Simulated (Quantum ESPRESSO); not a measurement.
Input and output of a self-consistent single point for Nb6GePt (Pm-3, 8 atoms in the cell) (Quantum ESPRESSO)

Method of the run: LDA (PW92), PseudoDojo standard norm-conserving (LDA) pseudopotentials (plane waves; Quantum ESPRESSO).

Input as run:

```fortran
&CONTROL
    calculation = 'scf'
    prefix = 'pwscf'
    outdir = './tmp'
    pseudo_dir = './'
    tprnfor = .true.
    tstress = .true.
/
&SYSTEM
    ibrav = 1
    celldm(1) = 9.5738230892
    nat = 8
    ntyp = 3
    ecutwfc = 85
    occupations = 'smearing'
    smearing = 'gaussian'
    degauss = 0.0073499
/
&ELECTRONS
    conv_thr = 1.0d-10
    mixing_beta = 0.7
/
ATOMIC_SPECIES
Nb    92.9064  Nb.upf
Ge    72.6300  Ge.upf
Pt   195.0840  Pt.upf
ATOMIC_POSITIONS {alat}
Nb    0.0000000000    0.5000000000    0.7498900000
Nb    0.0000000000    0.5000000000    0.2501100000
Nb    0.7498900000    0.0000000000    0.5000000000
Nb    0.2501100000    0.0000000000    0.5000000000
Nb    0.5000000000    0.7498900000    0.0000000000
Nb    0.5000000000    0.2501100000    0.0000000000
Ge    0.0000000000    0.0000000000    0.0000000000
Pt    0.5000000000    0.5000000000    0.5000000000
K_POINTS {automatic}
5 5 5  0 0 0
```

Output (repeated stretches shortened):

```
     G-vector sticks info
     --------------------
     sticks:   dense  smooth     PW     G-vecs:    dense   smooth      PW
     Sum        2477    2477    673                92973    92973   13397

     bravais-lattice index     =            1
     lattice parameter (alat)  =       9.5738  a.u.
     unit-cell volume          =     877.5183 (a.u.)^3
     number of atoms/cell      =            8
     number of atomic types    =            3
     number of electrons       =       110.00
     number of Kohn-Sham states=           66
     kinetic-energy cutoff     =      85.0000  Ry
     charge density cutoff     =     340.0000  Ry
     scf convergence threshold =      1.0E-10
     mixing beta               =       0.7000
     number of iterations used =            8  plain     mixing
     Exchange-correlation= SLA  PW   NOGX NOGC
                           (   1   4   0   0   0   0   0)

     crystal axes: (cart. coord. in units of alat)
               a(1) = (   1.000000   0.000000   0.000000 )
               a(2) = (   0.000000   1.000000   0.000000 )
               a(3) = (   0.000000   0.000000   1.000000 )

     reciprocal axes: (cart. coord. in units 2 pi/alat)
               b(1) = (  1.000000  0.000000  0.000000 )
               b(2) = (  0.000000  1.000000  0.000000 )
               b(3) = (  0.000000  0.000000  1.000000 )

     ./Nb.upf
     Pseudo is Norm-conserving + core correction, Zval = 13.0
     Using radial grid of 1640 points,  6 beta functions with:

     ./Ge.upf
     Pseudo is Norm-conserving + core correction, Zval = 14.0
     Using radial grid of 1524 points,  6 beta functions with:

     ./Pt.upf
     Pseudo is Norm-conserving + core correction, Zval = 18.0
     Using radial grid of 1340 points,  8 beta functions with:

     atomic species   valence    mass     pseudopotential
     Nb               13.00    92.90640     Nb( 1.00)
     Ge               14.00    72.63000     Ge( 1.00)
     Pt               18.00   195.08400     Pt( 1.00)

     24 Sym. Ops., with inversion, found

   Cartesian axes

     site n.     atom                  positions (alat units)
         1        Nb     tau(   1) = (   0.0000000   0.5000000   0.7498900  )
         2        Nb     tau(   2) = (   0.0000000   0.5000000   0.2501100  )
         3        Nb     tau(   3) = (   0.7498900   0.0000000   0.5000000  )
         4        Nb     tau(   4) = (   0.2501100   0.0000000   0.5000000  )
         5        Nb     tau(   5) = (   0.5000000   0.7498900   0.0000000  )
         6        Nb     tau(   6) = (   0.5000000   0.2501100   0.0000000  )
         7        Ge     tau(   7) = (   0.0000000   0.0000000   0.0000000  )
         8        Pt     tau(   8) = (   0.5000000   0.5000000   0.5000000  )

     number of k points=    11  Gaussian smearing, width (Ry)=  0.0073
                       cart. coord. in units 2pi/alat
        k(    1) = (   0.0000000   0.0000000   0.0000000), wk =   0.0160000
        k(    2) = (   0.0000000   0.0000000   0.2000000), wk =   0.0960000
        k(    3) = (   0.0000000   0.0000000   0.4000000), wk =   0.0960000
   [... 8 lines left out ...]

     Dense  grid:    92973 G-vectors     FFT dimensions: (  60,  60,  60)

     Initial potential from superposition of free atoms

     starting charge     109.9882, renormalised to     110.0000

     Self-consistent Calculation

     iteration #  1     ecut=    85.00 Ry     beta= 0.70
     Davidson diagonalization with overlap
     ethr =  1.00E-02,  avg # of iterations =  2.3

     Threshold (ethr) on eigenvalues was too large:
     Diagonalizing with lowered threshold

     Davidson diagonalization with overlap
     ethr =  8.30E-04,  avg # of iterations =  3.7

     total energy              =   -1187.75765104 Ry
     estimated scf accuracy    <       1.01773324 Ry

     iteration #  2     ecut=    85.00 Ry     beta= 0.70
     Davidson diagonalization with overlap
     ethr =  9.25E-04,  avg # of iterations =  4.0

     total energy              =   -1187.64791088 Ry
     estimated scf accuracy    <       3.14477260 Ry

     iteration #  3     ecut=    85.00 Ry     beta= 0.70
     Davidson diagonalization with overlap
     ethr =  9.25E-04,  avg # of iterations =  2.9

     total energy              =   -1188.18174685 Ry
     estimated scf accuracy    <       0.10067969 Ry

   [... 7 blocks of this kind left out ...]

     iteration # 11     ecut=    85.00 Ry     beta= 0.70
     Davidson diagonalization with overlap
     ethr =  9.75E-13,  avg # of iterations =  2.4

     total energy              =   -1188.20982330 Ry
     estimated scf accuracy    <          1.4E-10 Ry

     iteration # 12     ecut=    85.00 Ry     beta= 0.70
     Davidson diagonalization with overlap
     ethr =  1.30E-13,  avg # of iterations =  5.7

     End of self-consistent calculation

          k = 0.0000 0.0000 0.0000 ( 11633 PWs)   bands (ev):

   -79.7291 -34.8740 -34.7481 -34.7481 -34.4109 -34.4109 -34.4109 -33.7451
   -33.7451 -33.7451 -12.1573 -12.1573 -11.9330 -11.2255 -11.2255 -11.2255
   -10.6977 -10.6977 -10.6977 -10.6492 -10.6492 -10.6492 -10.5221 -10.5221
   -10.5221  -9.6512  -9.6512  -9.6512  -4.6837  -4.6837  -4.6679  -4.6679
    -4.6679   9.7117  13.3145  14.8662  14.8662  15.5185  15.5185  15.5185
    15.5273  15.5273  15.5273  16.6467  16.6467  16.6467  17.0069  17.4386
    17.4386  17.8783  18.4235  18.4235  18.4235  19.6719  19.6719  19.6722
    19.6722  19.6722  22.3086  22.3086  22.3086  22.3456  23.4951  23.4952
    23.8760  23.8760

          k = 0.0000 0.0000 0.2000 ( 11592 PWs)   bands (ev):

   -79.7291 -34.8574 -34.7590 -34.7231 -34.4469 -34.4109 -34.4098 -33.7464
   -33.7451 -33.7422 -12.1486 -12.0818 -11.8228 -11.2232 -11.2186 -11.1633
   -10.7521 -10.7458 -10.7030 -10.6812 -10.5846 -10.5837 -10.5401 -10.5391
   -10.5382  -9.9098  -9.6520  -9.6519  -4.6840  -4.6825  -4.6705  -4.6680
    -4.6678   9.8601  13.2996  14.6814  14.9784  15.1173  15.4372  15.4827
    15.7200  15.7480  15.8664  16.5259  16.7157  16.9120  17.1824  17.2863
    17.8811  18.0131  18.0289  18.0602  18.7240  19.5429  19.6727  19.6815
    19.8781  19.8994  22.2022  22.2471  22.2878  22.7374  23.0156  23.1295
    23.4539  23.6308

   [... 9 blocks of this kind left out ...]

     the Fermi energy is    19.7569 ev

!    total energy              =   -1188.20982330 Ry
     estimated scf accuracy    <          2.6E-12 Ry
     smearing contrib. (-TS)   =      -0.00393135 Ry
     internal energy E=F+TS    =   -1188.20589195 Ry

     The total energy is F=E-TS. E is the sum of the following terms:
     one-electron contribution =    -196.40890805 Ry
     hartree contribution      =     171.76363136 Ry
     xc contribution           =    -247.22420282 Ry
     ewald contribution        =    -916.33641244 Ry

     convergence has been achieved in  12 iterations

     Forces acting on atoms (cartesian axes, Ry/au):

     atom    1 type  1   force =     0.00000000    0.00000000   -0.00890415
     atom    2 type  1   force =     0.00000000    0.00000000    0.00890415
     atom    3 type  1   force =    -0.00890415    0.00000000    0.00000000
     atom    4 type  1   force =     0.00890415    0.00000000    0.00000000
     atom    5 type  1   force =     0.00000000   -0.00890415    0.00000000
     atom    6 type  1   force =     0.00000000    0.00890415    0.00000000
     atom    7 type  2   force =     0.00000000    0.00000000    0.00000000
     atom    8 type  3   force =     0.00000000    0.00000000    0.00000000

     Total force =     0.021811     Total SCF correction =     0.000009

          total   stress  (Ry/bohr**3)                   (kbar)     P=       28.92
   0.00019660   0.00000000   0.00000000           28.92        0.00        0.00
   0.00000000   0.00019660   0.00000000            0.00       28.92        0.00
   0.00000000   0.00000000   0.00019660            0.00        0.00       28.92

   JOB DONE.
```

The run converged in 12 iterations.

The starting cell comes from a database of computed structures (which also holds hypothetical and non-ambient phases and stackings), without a prior relaxation at this level. Its lattice was rescaled by a random factor within 2.5 % of one. Spin polarisation is off.

Cost on one core of a shared machine: roughly 2 min.
